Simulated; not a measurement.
## Brucite Mg(OH)₂ (model structure)

Level of theory: rVV10 (plane waves, PAW).

Cell: relaxed at this level.

| Property | Result |
|---|---|
| interlayer binding energy | 33.7 meV/Å² |
| layer repeat distance | 4.680 Å |
| gap between the layers | 0.650 Å |

Static lattice: no zero-point or thermal effects.

A model structure was made by putting elements into a prototype or built by hand; here it ended with the formula and space group of a phase in our tables.
